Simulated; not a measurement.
Model: MgO(100), 3x3 primitive surface cells, 3 layers, lowest layer fixed; cell 8.9 x 8.9 Å; about 4 Å thick over its heavy atoms, 18 atoms held. Calculation: PBE-D3(BJ) (plane waves to 420 eV, PAW). k mesh 1 x 1 x 1. The slab states were run without spin polarisation. Results hold for this slab, coverage and mesh. No zero-point or entropy terms are included. Each state was relaxed from one prepared geometry; the first lies on a nearly flat stretch of the energy surface and may not be a true minimum.

Two relaxed structures of one slab. First:

```
atom     x (Å)   y (Å)  z (Å)
------  ------  ------  -----
Mg(0)   -0.012  -0.027  5.239
O(1)     1.473   1.458  5.334
Mg(3)    1.497   1.484  3.140
Mg(6)   -0.016   2.985  5.224
O(7)     1.483   4.456  5.267
O(13)    1.494  -1.496  5.280
Mg(18)   2.996  -0.030  5.223
O(19)    4.471   1.471  5.272
Mg(24)   3.019   3.009  5.307
O(25)    4.483   4.469  5.266
O(26)    2.977   2.963  3.159
Mg(27)   4.467   4.454  3.144
Mg(30)   2.980   5.941  5.240
O(37)   -1.482   1.480  5.280
Mg(42)   5.955   2.968  5.237
S(a0)    2.468   2.448  8.013
H(a1)    1.856   1.812  6.869
H(a2)    3.477   1.547  8.027
```

Second:

| atom | x (Å) | y (Å) | z (Å) |
|---|---|---|---|
| Mg(0) | -0.059 | -0.074 | 5.238 |
| O(1) | 1.426 | 1.385 | 5.365 |
| Mg(3) | 1.502 | 1.492 | 3.110 |
| Mg(6) | -0.049 | 3.025 | 5.248 |
| O(7) | 1.477 | 4.457 | 5.236 |
| O(13) | 1.492 | -1.498 | 5.276 |
| Mg(18) | 3.032 | -0.063 | 5.232 |
| O(19) | 4.467 | 1.467 | 5.258 |
| Mg(24) | 3.082 | 3.062 | 5.425 |
| O(25) | 4.503 | 4.488 | 5.253 |
| O(26) | 2.972 | 2.956 | 3.169 |
| Mg(27) | 4.465 | 4.452 | 3.146 |
| Mg(30) | 2.977 | 5.938 | 5.243 |
| O(37) | -1.479 | 1.480 | 5.277 |
| Mg(42) | 5.958 | 2.967 | 5.241 |
| S(a0) | 2.272 | 2.764 | 7.828 |
| H(a1) | 1.606 | 1.692 | 6.347 |
| H(a2) | 3.013 | 1.733 | 8.299 |

Which bonds form, break or change markedly between them, and what is the energy change?


```
pair          first (Å)  second (Å)                        change
------------  ---------  ----------  ----------------------------
O(1)-H(a1)         1.62        1.04                         forms
Mg(24)-S(a0)       2.82        2.55                      tightens
S(a0)-H(a1)        1.45        1.95  breaks (hydrogen bond stays)
```
Energy change -0.20 eV.
